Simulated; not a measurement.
**A convergence test on BaGaSnH (P3m1, 4 atoms in the cell)**

```xyz
4
Lattice="4.6324 0.0000 0.0000 -2.3162 4.0118 0.0000 0.0000 0.0000 5.4251" Properties=species:S:1:pos:R:3 pbc="T T T"
Ba     0.0000     2.6745     5.4243
Ga     0.0000     0.0000     2.2421
Sn     2.3162     1.3373     2.9336
H      0.0000     0.0000     0.4872
```

Base method: LDA (PW92), default PAW files made with PBE (plane waves).

Base settings: basis.ecutwfc = 420 eV; kpoints.mp_grid.grid = 6 6 5; hamiltonian.xc = lda; hamiltonian.pseudopotentials = {kind: paw} (the program's default PAW files); scf.occupations.method = fermi_dirac; scf.occupations.width = 0.1 eV.

Core times come from one kind of shared machine, to one figure; runs under 30 s give none. The four relaxations of 7 steps did the same work, so their spread from 0.4 to 0.7 is timing noise, and the column shows no trend with the threshold.

**The force threshold of a relaxation**

On BaGaSnH (P3m1, 4 atoms in the cell): one atom moved by 0.15 angstrom.

In this ladder: relax = atoms.

The mesh stays at the base's, so the ladder's end is converged at best in this setting alone.

Only quantities that move along the ladder and can be compared are tabulated.

| relax.f_tol | free energy less the last step's (meV/atom) | largest force left (eV/Å) | relaxation steps | core time / last (rough) |
|---|---|---|---|---|
| 0.2 eV/Å | 0.33 | 0.0453 | 3 | – |
| 0.1 eV/Å | 0.33 | 0.0453 | 3 | – |
| 0.05 eV/Å | 0.33 | 0.0452 | 3 | – |
| 0.03 eV/Å | 0.00 | 0.0014 | 6 | 0.6 |
| 0.02 eV/Å | 0.00 | 0.0013 | 7 | 0.5 |
| 0.01 eV/Å | 0.00 | 0.0013 | 7 | 0.7 |
| 0.005 eV/Å | 0.00 | 0.0013 | 7 | 0.7 |
| 0.002 eV/Å | 0.00 | 0.0013 | 7 | 0.4 |
| 0.001 eV/Å | 0.00 | 0.0000 | 9 | 1 |

Coarsest relax.f_tol that holds the largest force left within 0.01 eV/Å of the last step, with all finer ones: 0.03 eV/Å; the step before is off by 0.045 eV/Å.

Coarsest relax.f_tol that holds the free energy within 0.2 meV/atom of the last step, with all finer ones: 0.03 eV/Å; the step before is off by 0.33 meV/atom.

Two neighbours can agree and both be off: 0.2 eV/Å and 0.1 eV/Å differ by 0.00 meV/atom in the free energy, yet lie about 0.33 meV/atom from the last step.

On the base run: the starting cell comes from a database of computed structures (which also holds hypothetical and non-ambient phases and stackings), without a prior relaxation at this level. Its lattice was rescaled by up to half a per cent. In the base run, with a pressure of about -4 GPa the cell is away from its equilibrium volume at this level.

Keys are those of the program.
